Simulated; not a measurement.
Structure of liquid or glassy (it is in mid-quench) Hf₂₇O₄₅N₆ (periodic cell): The frame is taken from the quench, at a set temperature of 2392 K (mean kinetic temperature of the ramp that ends there 2262 K), run with the CHGNet potential and a short-range wall. O and N atoms were pushed apart under 1.9 Å during the dynamics, to hinder bonds among them. The volume is set by the preparation, not predicted. It is a model cell: composition and starting density were chosen by hand, and all elements were melted together. The stretch lasted under a few ps.

```yaml
crystal:
  lattice:
    - [9.91183, 0.00000, 0.00000]
    - [0.00000, 9.91183, 0.00000]
    - [0.00000, 0.00000, 9.91183]
  atoms:
    - { symbol: Hf, position: [0.42942, 0.20217, 0.45226] }
    - { symbol: Hf, position: [0.49435, 0.68265, 0.62338] }
    - { symbol: Hf, position: [0.04975, 0.13483, 0.49093] }
    - { symbol: Hf, position: [0.35714, 0.87211, 0.97644] }
    - { symbol: Hf, position: [0.11455, 0.43649, 0.58554] }
    - { symbol: Hf, position: [0.50363, 0.59527, 0.01993] }
    - { symbol: Hf, position: [0.91641, 0.37432, 0.22161] }
    - { symbol: Hf, position: [0.85688, 0.26676, 0.90313] }
    - { symbol: Hf, position: [0.84980, 0.57220, 0.70670] }
    - { symbol: Hf, position: [0.79067, 0.06377, 0.25017] }
    - { symbol: Hf, position: [0.89949, 0.71806, 0.37593] }
    - { symbol: Hf, position: [0.57918, 0.39176, 0.73263] }
    - { symbol: Hf, position: [0.75095, 0.26193, 0.51203] }
    - { symbol: Hf, position: [0.80429, 0.92311, 0.60015] }
    - { symbol: Hf, position: [0.89853, 0.63658, 0.07437] }
    - { symbol: Hf, position: [0.05955, 0.85272, 0.90848] }
    - { symbol: Hf, position: [0.54683, 0.09622, 0.79887] }
    - { symbol: Hf, position: [0.72442, 0.87699, 0.92677] }
    - { symbol: Hf, position: [0.52651, 0.88715, 0.31697] }
    - { symbol: Hf, position: [0.14959, 0.77385, 0.55337] }
    - { symbol: Hf, position: [0.60656, 0.50272, 0.35219] }
    - { symbol: Hf, position: [0.55374, 0.21931, 0.11507] }
    - { symbol: Hf, position: [0.14158, 0.13738, 0.08028] }
    - { symbol: Hf, position: [0.24305, 0.20539, 0.81452] }
    - { symbol: Hf, position: [0.20667, 0.73961, 0.20006] }
    - { symbol: Hf, position: [0.19476, 0.53936, 0.88543] }
    - { symbol: Hf, position: [0.22202, 0.44464, 0.26906] }
    - { symbol: O, position: [0.23888, 0.27939, 0.45236] }
    - { symbol: O, position: [0.56121, 0.34149, 0.53067] }
    - { symbol: O, position: [0.40326, 0.86283, 0.17113] }
    - { symbol: O, position: [0.64650, 0.81531, 0.68141] }
    - { symbol: O, position: [0.35354, 0.69189, 0.90135] }
    - { symbol: O, position: [0.43548, 0.01050, 0.46795] }
    - { symbol: O, position: [0.76577, 0.63897, 0.26806] }
    - { symbol: O, position: [0.52538, 0.69162, 0.38669] }
    - { symbol: O, position: [0.88453, 0.91943, 0.79375] }
    - { symbol: O, position: [0.66543, 0.71211, 0.05296] }
    - { symbol: O, position: [0.33578, 0.79612, 0.58321] }
    - { symbol: O, position: [0.05437, 0.95903, 0.59195] }
    - { symbol: O, position: [0.39048, 0.21988, 0.19403] }
    - { symbol: O, position: [0.92115, 0.87878, 0.04866] }
    - { symbol: O, position: [0.25315, 0.62394, 0.35580] }
    - { symbol: O, position: [0.90772, 0.73684, 0.58968] }
    - { symbol: O, position: [0.43673, 0.22458, 0.68957] }
    - { symbol: O, position: [0.06707, 0.82233, 0.35594] }
    - { symbol: O, position: [0.59930, 0.43262, 0.11096] }
    - { symbol: O, position: [0.10848, 0.35753, 0.07226] }
    - { symbol: O, position: [0.77294, 0.33131, 0.71268] }
    - { symbol: O, position: [0.31886, 0.56722, 0.11177] }
    - { symbol: O, position: [0.76250, 0.23864, 0.14352] }
    - { symbol: O, position: [0.16754, 0.93080, 0.08135] }
    - { symbol: O, position: [0.61165, 0.17305, 0.38040] }
    - { symbol: O, position: [0.53075, 0.89853, 0.89068] }
    - { symbol: O, position: [0.69671, 0.10218, 0.64034] }
    - { symbol: O, position: [0.58421, 0.59018, 0.79073] }
    - { symbol: O, position: [0.88463, 0.43000, 0.03670] }
    - { symbol: O, position: [0.07905, 0.70282, 0.77650] }
    - { symbol: O, position: [0.42957, 0.42028, 0.32036] }
    - { symbol: O, position: [0.75782, 0.37984, 0.33159] }
    - { symbol: O, position: [0.63274, 0.27289, 0.87237] }
    - { symbol: O, position: [0.69225, 0.55304, 0.58712] }
    - { symbol: O, position: [0.83724, 0.68019, 0.88491] }
    - { symbol: O, position: [0.97229, 0.34832, 0.49916] }
    - { symbol: O, position: [0.11673, 0.21212, 0.66258] }
    - { symbol: O, position: [0.31785, 0.37539, 0.87698] }
    - { symbol: O, position: [0.03079, 0.55709, 0.24168] }
    - { symbol: O, position: [0.37519, 0.52292, 0.66434] }
    - { symbol: O, position: [0.70081, 0.06957, 0.92399] }
    - { symbol: O, position: [0.25316, 0.97842, 0.83001] }
    - { symbol: O, position: [0.06792, 0.58883, 0.48215] }
    - { symbol: O, position: [0.61266, 0.99781, 0.16831] }
    - { symbol: O, position: [0.01838, 0.13823, 0.93200] }
    - { symbol: N, position: [0.98785, 0.13958, 0.24928] }
    - { symbol: N, position: [0.42429, 0.12152, 0.95715] }
    - { symbol: N, position: [0.77768, 0.87413, 0.40421] }
    - { symbol: N, position: [0.01824, 0.46413, 0.76599] }
    - { symbol: N, position: [0.10632, 0.66776, 0.02779] }
    - { symbol: N, position: [0.84299, 0.10763, 0.44722] }
```

The numbers are results of PBE, scalar-relativistic without spin-orbit coupling (plane waves to 420 eV, PAW), not measurements. Sampling: the zone centre alone; Fermi-Dirac width 0.1 eV; no spin polarisation.

Q: What static pressure (without the ions' kinetic part) does the frame have on this sampling and cutoff?

A: 6.66 GPa

Q: Which atoms bear the largest forces, and how large is the r.m.s. force component?

A: Hf4 (6.75 eV/Å along [0.14, 0.86, -0.48]), Hf12 (6.20 eV/Å along [-0.68, 0.60, -0.42]), O40 (5.93 eV/Å along [-0.83, -0.14, 0.54]), Hf23 (4.94 eV/Å along [-0.10, 0.22, 0.97]), N73 (4.81 eV/Å along [0.81, 0.41, -0.42]), Hf19 (4.80 eV/Å along [0.46, 0.20, 0.87]), O55 (4.48 eV/Å along [-0.01, -0.39, 0.92]), Hf27 (4.38 eV/Å along [0.99, -0.10, -0.11]). The r.m.s. component is 1.80 eV/Å.
